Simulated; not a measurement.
Consider GaSe in the beta-GaS type structure (space group P6_3/mmc, No. 194; a = 3.705 Å, c = 15.508 Å; layered, stacked along the Cartesian z axis).

Computed with PBEsol-D3(BJ), PAW, 420 eV (without spin-orbit coupling), earlier PAW set.

One change was made to it. Results:

```
quantity                base    after
-------------------  -------  -------
lattice parameter a  3.705 Å  3.534 Å
band gap             0.82 eV  1.29 eV
```

**Question.** Which change produced these results?
(A) Ga → Ge
(B) Se → S
(C) Ga → As

**Answer.** B, Se → S. For comparison, the band gap in the other runs: Ga → Ge gives zero; Ga → As gives zero.

Stability against distortions was not tested. As relaxed here, GeSe and AsSe are hypothetical phases, not in the database extracts checked. The final runs are not spin-polarised. GeSe and AsSe changed shape or symmetry markedly on relaxing and may have left the parent's structure type. Gaps under 0.05 eV, about the width of the smearing, are given as zero. The zero or small gap of GeSe can change with the level of theory.
